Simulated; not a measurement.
Consider interstitial H in TiO2 (Pbca), charge state +1. The step: a direct jump of one H atom; the atom moves 2.16 Å along (0.28, 0.14, 0.19) of the unit cell; the moving atom starts with neighbours O at 0.98 Å and ends with O at 0.99, O at 1.93, O at 2.11 Å. A PBE band (plane-wave PAW, the Γ point alone, 96 host sites, 124 SCF runs with any check of the saddle's order, static, no finite-size correction) gives a forward barrier of 0.64 eV. The check of the saddle point's order was inconclusive. The charge state is imposed; whether it is stable for some Fermi level was not computed. Sites that were not tried may lie lower.

Single points at the band's start and saddle point can refine it. Rough cost of one point, in units of the band's mean SCF on the same machine:

| Level | Cost of one point |
|---|---|
| PBE, a 2×2×2 k-point mesh shifted by half a step | about 8 |
| r2SCAN at 500 eV, the Γ point alone | about 2 |

Problem. Which of these move the barrier by more than 0.1 eV, and how far does each move it?

Solution. Not one does. PBE, a 2×2×2 k-point mesh shifted by half a step: 0.00 eV; r2SCAN at 500 eV, the Γ point alone: +0.08 eV. Each functional is compared with PBE at the same k-points.

The program is a code for electronic structure.
